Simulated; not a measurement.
Structures of equal composition on the (100) surface of rock-salt TaC: N on all C sites of the second plane; N on all C sites of the top plane. The slabs share one bottom face, and each structure is named by its start. These are constructed structures in small cells; real faces may alloy, dewet or reconstruct in larger ones, and not all known structures of the face are among them. Slabs of six atomic planes, Fermi-Dirac smearing of 0.1 eV. Bottom of the slabs: a bare face, its two planes held. Relaxed from the named starts with such symmetry as they have, on meshes of like density; energies extrapolated to zero smearing; no spin-orbit coupling, no U. Spin-polarised runs, if any, are marked in brackets, and their order is one that fits the cell; the others ran without spin.

Host crystal: rock-salt TaC, a metal or without a clear band gap (PBE).

Computed with PBE (plane waves to 420 eV, PAW).

Question: Rank these by energy per 1x1 cell (lowest first), as PBE gives it.

Answer: N on all C sites of the top plane (0.000 eV), N on all C sites of the second plane (0.658 eV)
